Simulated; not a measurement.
Start of a relaxation of tetragonal WSi2 (0 0 1) on zinc-blende GaSb (0 0 1) (film strained to the substrate, started from cuts of the bulks and a machine-learned relaxation; slabs Ga6Sb5 and W8Si12, which can lie off the formulas), prepared with a machine-learned potential:

```xyz
31
Lattice="4.3930 0.0000 -0.0317 0.0000 4.3930 -0.0454 1.5916 -0.3582 30.1015" Properties=species:S:1:pos:R:3 pbc="T T T"
Ga     4.1334    -0.7422     3.7499
Ga     1.8728     2.9634     0.9983
Ga     4.1545    -0.1486     9.8798
Ga     1.9524     1.9899     6.7875
Ga     3.0045    -0.1040    15.6044
Ga     2.4683     2.0669    12.9099
Sb     4.2787     1.0013     1.5840
Sb     4.1586     2.0282     8.3132
Sb     1.9479    -0.2402     5.2135
Sb     5.0759     1.9364    15.0338
Sb     1.9854    -0.1421    11.4871
W      3.0610     0.0849    21.2861
W      5.4872     2.3767    21.2476
W      3.2328     2.2093    17.2399
W      0.8884     0.1717    17.2612
Si     3.0771     0.0201    18.5211
Si     5.4521     2.3846    18.4757
Si     3.2969     2.2545    19.8809
Si     5.2370     0.1811    19.8880
W      3.1190     0.2878    29.4681
W      5.5304     2.4035    29.4218
Si     3.3310     2.2950    22.6549
Si     5.2302     0.1943    22.6641
Si     3.0137     0.1619    24.0339
Si     5.5586     2.3611    23.9940
W      3.3346     2.3825    25.3942
W      5.2533     0.1760    25.4024
Si     3.0394     0.2117    26.8055
Si     5.5660     2.3816    26.7697
Si     3.3419     2.4717    28.1769
Si     5.2857     0.1898    28.1899
```

All values below come from PBE (plane waves to 420 eV, PAW). Scalar-relativistic, without spin–orbit coupling; the runs are not spin-polarised. Its k-point mesh 7×7×1, Fermi–Dirac width 0.05 eV.

Held fixed: cell quantities a, b, gamma; free forces relaxed under 0.04 eV/Å.

### Question
What does it relax into, and how much energy is released?

### Answer
The energy falls by 2.809 eV, and the end has space group P1.

```xyz
31
Lattice="4.3930 0.0003 0.0295 0.0000 4.3932 0.0072 2.0078 -0.0021 29.6652" Properties=species:S:1:pos:R:3 pbc="T T T"
Ga     5.5117    -1.3855     3.5524
Ga     1.1307     2.9792     1.0458
Ga     5.4700    -1.3809     9.7958
Ga     3.2937     0.8248     6.6821
Ga     3.2421     0.8115    15.4122
Ga     3.2540     0.8135    12.9255
Sb     3.3248     0.7843     1.3927
Sb     5.4802     0.8172     8.2481
Sb     3.3041    -1.3706     5.1056
Sb     5.4411     3.0072    15.0932
Sb     3.2630    -1.3822    11.3540
W      3.2044     0.8009    21.0486
W      5.4008     2.9977    21.0785
W      3.2308     3.0049    17.0813
W      1.0347     0.8077    17.1054
Si     3.2228     0.8061    18.3341
Si     5.4189     3.0024    18.3539
Si     3.2136     3.0002    19.6878
Si     5.4103     0.8036    19.6981
W      3.1508     0.7866    28.9979
W      5.3470     2.9844    29.0604
Si     3.1953     2.9952    22.3929
Si     5.3918     0.7987    22.4073
Si     3.1863     0.7960    23.7284
Si     5.3828     2.9928    23.7451
W      3.1772     2.9902    25.0747
W      5.3739     0.7940    25.0716
Si     3.1681     0.7912    26.4351
Si     5.3645     2.9883    26.4524
Si     3.1588     2.9852    27.7879
Si     5.3555     0.7895    27.7976
```
